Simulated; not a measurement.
```xyz
16
Lattice="0.0000 5.7768 5.7768 5.7768 0.0000 5.7768 5.6173 5.6173 0.1595" Properties=species:S:1:pos:R:3 pbc="T T T"
Ga    -0.0500     0.5502     0.0500
Ga     2.3536     2.6222     0.2661
Ga     3.3617     0.4734     2.4150
Ga     5.5106     2.6222     3.4232
Ga    -0.0500     2.8384     2.3382
Ga     2.8223     5.7107     2.9544
Ga     3.4386     2.8384     5.8267
Ga     5.5106     5.2420     6.0429
N      1.0575     1.6028     1.2856
Sb     4.2265     4.0863     1.5503
N      4.4912     1.6028     4.7193
Sb     7.2913     4.4029     4.2622
Sb     1.3140     4.2024     4.4627
Sb     4.2265     7.1148     4.5788
N      4.4912     3.9459     7.0623
Sb     6.9747     7.1148     7.3271
```

The numbers are results of PBE (plane waves to 420 eV, PAW), not measurements. Scalar-relativistic, without spin–orbit coupling; with elements this heavy it can move edges by tenths of an eV. Its k-point mesh 4×4×4, Fermi–Dirac width 0.01 eV.

**Question.** Give the composition and order of this alloy cell, and its volume, bond lengths and gap.

**Answer.** A 16-atom cell of Ga(Sb,N) started in the zinc blende structure, site fractions Sb 0.625, N 0.375, short-range order -0.07 in the first shell of the mixed sites (0 is random, a negative value favours unlike neighbours), space group R3m at the end, an ordered arrangement that its symmetry holds.
- volume per atom: 23.10 Å³
- Ga–Sb bonds: 2.723 Å on average, from 2.566 to 2.923 (20)
- Ga–N bonds: 1.956 Å on average, from 1.939 to 1.965 (9)
- check of the structure type: not passed: over a tenth of the atoms count other neighbours than the ideal type within 1.2 times their shortest bond (scaled by covalent radii), so no mixing enthalpy is given
- PBE gap over the mesh and listed points off it: closed or nearly so
